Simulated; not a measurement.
## A computed series for BP: response to strain

Consider BP in the zinc blende structure (space group F-43m, No. 216; a = 4.5202 Å). Axes: x, y, z lie along the cube axes.

Strains are applied to the cell and any free atomic positions relax; under biaxial strain the out-of-plane vector relaxes too; under stress the whole cell relaxes.

Method: Kohn–Sham DFT with the PBEsol functional, run with PAW and 420 eV plane waves, without spin-orbit coupling, earlier PAW set.

Notes on the quantities. energy relative to the base: free energy F.

| change | gap character | volume per atom | energy relative to the base |
|---|---|---|---|
| base | – | 11.54 Å³ | 0 meV/atom |
| biaxial strain −0.91 %, plane normal [001], relaxed out of plane | indirect, Γ → Γ–X (84 % along) | 11.38 Å³ | +2.4 meV/atom |
| biaxial strain +1.79 %, plane normal [001], relaxed out of plane | indirect, Γ → Γ–M (79 % along) | 11.86 Å³ | +8.7 meV/atom |
| uniaxial strain ε_zz = −5.10 % | indirect, Γ → Γ–M (84 % along) | 10.96 Å³ | +34 meV/atom |
| uniaxial strain ε_zz = −1.63 % | indirect, Γ → Γ–M (84 % along) | 11.36 Å³ | +3.3 meV/atom |
| uniaxial stress, 2 GPa tension along z | indirect, Γ → Γ–X (78 % along) | 11.59 Å³ | +0.5 meV/atom |

Stability under load was not tested beyond the relaxation. Labels are those of the standard path for the cell's own space group.
